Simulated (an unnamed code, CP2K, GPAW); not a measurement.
## I (Cmce, 4 atoms in the cell) computed with different codes at matched settings

Zone-centre phonon calculation.

```
I
1.0
    2.39500    -3.63500     0.00000
    2.39500     3.63500     0.00000
    0.00000     0.00000     9.79000
I
4
Direct
  0.84600   0.84600   0.88300
  0.65400   0.65400   0.38300
  0.34600   0.34600   0.61700
  0.15400   0.15400   0.11700
```

Shared settings, as the unnamed code writes them: kpoints.mp_grid.grid = 3 3 2; scf.occupations.method = fermi_dirac; scf.occupations.width = 0.02 eV. Potentials and cutoffs stand in the table.

```json
[
 {"code": "unnamed code", "model": "PBE, default PAW files", "highest zone-centre frequency (cm⁻¹)": "191", "cutoff": "default"},
 {"code": "CP2K", "model": "PBE, GPW, DZVP-MOLOPT-SR-GTH basis, GTH-PBE potentials (GTH_POTENTIALS)", "highest zone-centre frequency (cm⁻¹)": "205", "cutoff": "grid 400 Ry"},
 {"code": "GPAW", "model": "PBE, GPAW PAW datasets PBE (gpaw-data 1.0.1)", "highest zone-centre frequency (cm⁻¹)": "197", "cutoff": "600 eV"}
]
```

On the unnamed code's run: spin-orbit coupling is off.

The spread over the programs that give each value: highest zone-centre frequency within 14.0 cm⁻¹.

CP2K uses small atom-centred bases, whose incompleteness enters pressures, forces and empty levels differently from a plane-wave cutoff.

The cell has typed, rounded lattice constants, and neither it nor the atoms were relaxed at this level: GPAW finds forces of up to 0.6 eV/Å. All three codes also give an imaginary zone-centre mode, so these are frequencies of a structure away from its minimum.

Keys are those of the unnamed code.
